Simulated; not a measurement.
**KF under a change: uniaxial strain ε_zz = −1.00 %**

Start from KF in the rock salt structure (space group Fm-3m, No. 225; a = 5.421 Å). Axes: x, y, z lie along the cube axes.

The change: uniaxial strain ε_zz = −1.00 %, all other strain components held at zero; the atoms relax in the strained cell.

The values are results of PBE, scalar-relativistic without spin-orbit coupling, not measurements. k-mesh 11×11×11 (Γ-centred); smearing 0.05 eV (Fermi–Dirac).

The volume per atom decreases by 0.20 Å³ to 19.71 Å³ and the space group goes from Fm-3m (No. 225) to I4/mmm (No. 139). The energy grows by 0.4 meV/atom and the pressure (mean of the normal stresses, compression positive) goes from zero to 0.31 GPa. The band gap increases by 0.04 eV to 6.00 eV and the gap character stays direct at Γ. The electron mass remains 0.55 mₑ (at Γ) and the valence-band top at Γ (three highest levels, from the VBM) changes from 0.00, 0.00, 0.00 eV to 0.00, -0.01, -0.01 eV. The stress (xx, yy, zz, yz, xz, xy; compression positive) comes out as (0.15, 0.15, 0.63, 0.00, 0.00, 0.00) GPa.

Final structure:

```
CELL_PARAMETERS angstrom
      0.00000     2.71037     2.68327
      2.71037     0.00000     2.68327
      2.71037     2.71037     0.00000
ATOMIC_POSITIONS crystal
  K  0.00000 0.00000 0.00000
  F  0.50000 0.50000 0.50000
```

Effective masses come from finite differences of ±0.01 Å⁻¹. No phonon test of stability was made. Labels are those of the standard path for the cell's own space group.
